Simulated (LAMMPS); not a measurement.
Atomistic model of a symmetric tilt boundary about [1-10] in Pt (fcc), boundary plane (111) of one grain on (-1-11) of the other.

Method: classical force field (static), pair style meam, file library.meam (library.meam-Pt); code LAMMPS.

```yaml
boundary energy (lowest found): 0.055 J/m²
excess_volume: 0.01 Å
"Σ": 3
rotation_about_the_axis: 109.5 °
disorientation (full cubic symmetry): 60.00 °
largest_excess_energy_of_an_atom: 0.023 eV
lattice constant at 0 K: 3.920 Å
cost: about 70 core-seconds (a rough figure)
```

Potential: file library.meam of the LAMMPS distribution; its header cites Baskes, Phys Rev B, 46, 2727-2742 (1992).

Caution: the potential MEAM library.meam-Pt is a first-neighbour MEAM set with a 4 Å cutoff, used here without a parameter file and away from the static properties it was fitted to.
